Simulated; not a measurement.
The reference is ZrSe₂ in the CdI2 type structure (space group P-3m1, No. 164; a = 3.662 Å, c = 5.842 Å; layered, stacked along the Cartesian z axis).

Modification: S takes the place of Se on all its sites; the structure is relaxed again.

Levels (PAW): PBEsol-D3(BJ) (420 eV, no spin-orbit coupling); r2SCAN (500 eV, without spin-orbit coupling); HSE06 (420 eV, no spin-orbit coupling).

At the geometry relaxed with PBEsol-D3(BJ), these levels gave the following band gaps, in shuffled order: (a) 0.66 eV, (b) 1.09 eV, (c) 0.29 eV.

Q: Match each gap to its level.

A: (a) r2SCAN; (b) HSE06; (c) PBEsol-D3(BJ).

Single points use the geometry relaxed with PBEsol-D3(BJ). HSE06 was sampled on its mesh, a few special points and the semilocal edge points, so its gap is an upper bound. No phonon test of stability was made. The final runs are not spin-polarised. A zero or small gap of ZrS2 and ZrSe2 can be the functional's error rather than a property of the material.
